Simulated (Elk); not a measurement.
# Short convergence ladders for diamond (C, 2 atoms in the cell; R-3m, as one atom is moved off its site)

```xyz
2
Lattice="0.0000 1.7924 1.7924 1.7924 0.0000 1.7924 1.7924 1.7924 0.0000" Properties=species:S:1:pos:R:3 pbc="T T T"
C      0.0289     0.0289     0.0289
C      0.8962     0.8962     0.8962
```

Base method: PBE, all-electron FP-LAPW, Elk's shipped species files, LAPW+lo basis in Elk.

Base settings: xctype = 20; rgkmax = 8; stype = 3; swidth = 0.000367493 Ha; ngridk = 5 5 5; gmaxvr = 14 1/bohr; nxoapwlo = 1.

**The k-point mesh**

Only quantities that move along the ladder and can be compared are tabulated.

| ngridk | free energy less the last step's (meV/atom) |
|---|---|
| 3 3 3 | 290.86 |
| 4 4 4 | 66.81 |
| 5 5 5 | 17.21 |
| 6 6 6 | 4.74 |
| 7 7 7 | 1.40 |
| 8 8 8 | 0.40 |
| 9 9 9 | 0.10 |
| 10 10 10 | 0.04 |
| 11 11 11 | 0.00 |

Coarsest ngridk that holds the free energy within 1 meV/atom of the last step, with all finer ones: 8 8 8; the step before is off by 1.4 meV/atom.

**Shifted k-point meshes**

In this ladder: vkloff = 0.5 0.5 0.5.

Only quantities that move along the ladder and can be compared are tabulated.

```csv
ngridk,free energy less the last step's (meV/atom)
3 3 3,4.38
4 4 4,1.00
5 5 5,0.37
7 7 7,0.05
9 9 9,0.00
11 11 11,0.00
12 12 12,0.00
```

Coarsest ngridk that holds the free energy within 0.5 meV/atom of the last step, with all finer ones: 5 5 5; the step before is off by 1.0 meV/atom.

**The width of Fermi-Dirac smearing**

The mesh stays at the base's, so the ladder's end is converged at best in this setting alone.

Diamond has a wide gap, so at narrow widths the bands are either full or empty, and the energy no longer depends on the width.

Only quantities that move along the ladder and can be compared are tabulated; pressure and forces are left out.

| swidth | free energy less the last step's (meV/atom) | energy extrapolated to zero width less the last step's (meV/atom) |
|---|---|---|
| 0.0367493 Ha | -34.85 | 41.20 |
| 0.0183747 Ha | -1.14 | 2.02 |
| 0.00734986 Ha | 0.00 | 0.00 |
| 0.00367493 Ha | 0.00 | 0.00 |
| 0.000734986 Ha | 0.00 | 0.00 |

Widest swidth that holds the energy extrapolated to zero width within 0.5 meV/atom of the last step, with all finer ones: 0.00734986 Ha; the step before is off by 2.0 meV/atom.

Widest swidth that holds the free energy within 0.5 meV/atom of the last step, with all finer ones: 0.00734986 Ha; the step before is off by 1.1 meV/atom.

On the base run: the starting cell has typed, rounded lattice constants, without a prior relaxation at this level. Its lattice was rescaled by up to half a per cent. One atom was moved a little off its site on purpose. Values depend on the basis (sphere radii, cutoffs, local orbitals), which need not be converged.
